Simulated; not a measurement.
**Worked sum: formation energy of the neutral V_Ga in GaP (zinc blende, F-43m)**

We look at the formation energy of the neutral V_Ga in GaP (zinc blende, F-43m). Reaction: 32 GaP (zinc blende) → cell A + Ga (Cmce).

A: a supercell of 64 sites of GaP (zinc blende, F-43m) with one empty Ga site amid 4 P; an odd number of electrons; spin state with PBE: no moments. An isolated vacancy with an odd number of electrons must keep an unpaired spin, so this is a spin-quenched state with partly filled defect levels, and the true ground state may lie lower.

Method: PAW, neutral cells at 0 K with nuclei at rest, on structures from PBE. The program runs with its PAW set soft_1. Other levels take these structures. The lattices are those relaxed with PBE, so at other levels the solids can be strained. Larger cells are relaxed from a start prepared with the learned potential CHGNet till forces fall under 0.03 eV/Å, which some starts already meet. A dispersion term (D3(BJ), or D4 for r2SCAN) was computed beside these levels and is taken off wherever the name lacks it. Space groups of crystals are read within 0.01 Å. Mesh and cell size may move defect energies by 0.1 eV or more. The value holds for the reservoirs listed; other chemical potentials shift it.

Total energies of the cells in eV, at zero smearing width. They compare only within one column; the weights balance every element.

```csv
cell,atoms,weight,r2SCAN
A: GaP:V_Ga,63,+1,-141820.07215
Ga (Cmce),4,+1/4,-15161.04051
GaP (zinc blende),64,−1,-145615.35204
```

r2SCAN: (-141820.07215) + 1/4 × (-15161.04051) − (-145615.35204) = 5.020 eV.

What follows from the r2SCAN value: With the reservoirs of the reaction as written, and without entropy terms or charged states, the share of sites that hold the defect in equilibrium is exp(−5.02 eV/k_BT) = 5.0×10^-26 at 1000 K.
